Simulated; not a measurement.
Adsorption energy and surface dipole of F on monolayer 1H MoS2, one in a 3x3 cell, started at the site 'over Mo at depth 1.6 Å', worked from the runs' numbers; total energies count from the potentials' own zero.

Host crystal: monolayer 1H MoS2, with a band gap (PBE, scalar-relativistic without spin-orbit coupling).

All values below come from PBE (plane waves to 420 eV, PAW).

Set-up: 28 atoms; mesh 2x2x1; 0.01 eV smearing; dipole correction on; 1 atoms held, the rest relaxed; no symmetry held; spin-polarised, ending with about 1.0 μB a cell; orders that need a larger cell were not tried, no spin-orbit, no U, no dispersion correction. In the relaxation F left its start site and ended above the sheet, bound to one S atom at 1.85 Å; the values below are for that structure. It is one chosen start, not shown to be the lowest state of the adsorbate.

| quantity | value |
|---|---|
| slab with the adsorbate | -61671.395 eV |
| clean slab, same cell and mesh | -60865.332 eV |
| reference, ½ F2(g) | -805.593 eV |
| area of the cell | 79.05 Å² |
| change of the step from the bottom to the top vacuum level | 0.546 eV |

Task: What is the adsorption energy against this reference?

Result: E(slab + adsorbate) − E(slab) − E(reference) = -0.47 eV, so in this state the adsorbate is more stable than in the reference, at a coverage of 1.27 a nm².

Task: What dipole does adsorption add to the slab along the outward normal (Helmholtz relation, ε₀ = 0.005526 e/(V·Å))?

Result: p = −ε₀·A·ΔV = -0.239 e·Å = -1.15 D; its negative end points to the vacuum, which raises the vacuum level.
